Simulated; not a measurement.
Base system: PbTiO$_{3}$ (space group P4mm, No. 99; a = 3.860 Å, c = 4.260 Å).

Modification: the cell is scaled by 1.0193 in all directions; the atoms relax in the strained cell.

Levels (PAW): PBEsol (420 eV, scalar-relativistic without spin-orbit coupling); r2SCAN (500 eV, scalar-relativistic without spin-orbit coupling); HSE06 (420 eV, no spin-orbit coupling).

At the geometry relaxed with PBEsol, these levels gave the following band gaps, in shuffled order: (a) 3.07 eV, (b) 1.79 eV, (c) 2.15 eV.

### Question
Match each gap to its level.

### Answer
(a) HSE06; (b) PBEsol; (c) r2SCAN.

Single points use the geometry relaxed with PBEsol. HSE06 gaps are upper bounds (no full band path). Spin-orbit coupling, missing from the scalar runs, can matter with Pb. Whether these cells are dynamically stable was not tested. The final runs are not spin-polarised.
